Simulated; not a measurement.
# Convergence study of the k-point mesh at a smearing width of 0.02 eV for InAs (R3m, 2 atoms in the cell)

```
CELL_PARAMETERS angstrom
      0.00000     3.02091     3.02091
      3.02091     0.00000     3.02091
      3.02091     3.02091     0.00000
ATOMIC_POSITIONS crystal
  In 0.00478 0.00478 0.00478
  As 0.25000 0.25000 0.25000
```

Method: LDA (PW92), PAW files made with PBE (plane waves).

Base settings: basis.ecutwfc = 30.9 Ry; kpoints.mp_grid.grid = 7 7 7; hamiltonian.xc = lda; hamiltonian.pseudopotentials = {kind: paw} (the program's default PAW files); scf.occupations.method = fermi_dirac; scf.occupations.width = 0.0037 Ry.

In this ladder: scf.occupations.width = 0.0015 Ry.

Only quantities that move along the ladder and can be compared are tabulated.

The count of work is k-points × plane waves × bands × iterations; it is no time. 

The starting cell has typed, rounded lattice constants, without a prior relaxation at this level. Its lattice was rescaled by up to half a per cent. One atom was moved a little off its site on purpose. The program's pressure includes its estimate of the finite-basis (Pulay) stress. The run gives no clean gap (levels at the Fermi energy touch, overlap or are partly filled at this smearing), which alone does not show that the compound is a metal.

Steps (kpoints.mp_grid.grid): 4 4 4; 5 5 5; 6 6 6; 7 7 7; 9 9 9; 10 10 10; 13 13 13; 15 15 15; 18 18 18; 22 22 22.

Q: What is the coarsest kpoints.mp_grid.grid that holds the forces within 0.005 eV/Å of the last step, with all finer ones?

A: 7 7 7, at 0.043 of the last step's count of work; the step before is off by 0.008 eV/Å.

Q: What is the coarsest kpoints.mp_grid.grid that holds the free energy within 2 meV/atom of the last step, with all finer ones?

A: 9 9 9, at 0.083 of the last step's count of work; the step before is off by 4.5 meV/atom.

Q: What is the coarsest kpoints.mp_grid.grid that holds the pressure within 0.1 GPa of the last step, with all finer ones?

A: 6 6 6, at 0.031 of the last step's count of work; the step before is off by 0.19 GPa.

| kpoints.mp_grid.grid | free energy less the last step's (meV/atom) | pressure (GPa) | largest difference of a force vector from the last step's (eV/Å) | count of work / last |
|---|---|---|---|---|
| 4 4 4 | 72.03 | 0.14 | 0.027 | 0.013 |
| 5 5 5 | 25.56 | -0.22 | 0.013 | 0.019 |
| 6 6 6 | 10.21 | -0.34 | 0.008 | 0.031 |
| 7 7 7 | 4.48 | -0.38 | 0.005 | 0.043 |
| 9 9 9 | 1.05 | -0.41 | 0.002 | 0.083 |
| 10 10 10 | 0.55 | -0.41 | 0.001 | 0.11 |
| 13 13 13 | 0.09 | -0.41 | 0.000 | 0.23 |
| 15 15 15 | 0.03 | -0.41 | 0.000 | 0.34 |
| 18 18 18 | 0.01 | -0.41 | 0.000 | 0.57 |
| 22 22 22 | 0.00 | -0.41 | 0.000 | 1.0 |

Keys are those of the program.
